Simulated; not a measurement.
C under load (space group Fd-3m), r2SCAN, rigid bands. Condition of this run: hydrostatic pressure of -11 GPa (compression positive) (the target of the relaxation). Band gap 4.31 eV, N_c = 5.24e19 cm⁻³ and N_v = 3.59e19 cm⁻³ at 300 K, conductivity masses of 0.386 mₑ (electrons) and 0.457 mₑ (holes). Take k_BT = 0.02585 eV.

### Question
A film of it is 2 nm thick. Estimate the confinement energies in an infinite well.

### Answer
ħ²π²/(2m t²) = 0.376 eV·nm²/(m/mₑ × t²) gives 244 meV for electrons and 206 meV for holes, so the gap would widen to about 4.76 eV. Finite barriers and nonparabolic bands lower this, and with several valleys or bands the heaviest mass along the normal sets the lowest level, not this average.

### Question
What thermal injection velocity √(2k_BT/πm) limits a ballistic channel?

### Answer
8.66e6 cm/s for electrons and 7.96e6 cm/s for holes, a ratio of √(m_h/m_e) = 1.09, for dilute carriers.

### Question
Find the intrinsic carrier density and the intrinsic Fermi level.

### Answer
n_i = √(N_c N_v) exp(−E_g/2k_BT) = 4.34e19 × exp(−83.36) = 2.7e-17 cm⁻³. The level lies (k_BT/2) ln(N_v/N_c) = -5 meV from mid-gap (positive towards the conduction band). Each 0.1 eV added to the gap lowers n_i by a factor of 6.9.

Rigid bands with the computed gap; masses take one relaxation time for all states. Spin-orbit coupling is left out. Geometry: cell and atoms relaxed with PBEsol.
